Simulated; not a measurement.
## How the band gap of WGe2N4 (model structure, started from the MoSi2N4 type, P6₃/mmc, No. 194, 14 atoms in the cell) moves with the method

No measured value is used here.

```
level (code)              value (eV)
-------------------  ---------------
LDA                    1.16
PBE                       …
PBE+SOC     1.16 (indirect)
PBEsol                 1.16
PBEsol+SOC  1.15 (indirect)
r²SCAN                 1.22
r²SCAN+SOC  1.21 (indirect)
HSE06                     …
```

Q: Complete the blanks.

A: 
- PBE, value (eV): 1.18
- HSE06, value (eV): 1.56

Computed values are for a static lattice. Spin–orbit coupling is included only where a level's name says +SOC; with heavier elements it mostly lowers gaps and can invert bands. The crystal itself was run without spin with LDA, PBE, PBEsol, r²SCAN, HSE06; a magnetic state was not tried in these runs. Values are at the PBE-D3(BJ) cell. Cutoffs and k meshes differ between the levels. The program's density-functional and Hartree–Fock values are scalar-relativistic unless marked +SOC, with PAW data made under PBE.

A model structure was made by putting elements into a prototype or built by hand; it is no filed structure, need not be a known phase, and can be a saddle point held by its symmetry.
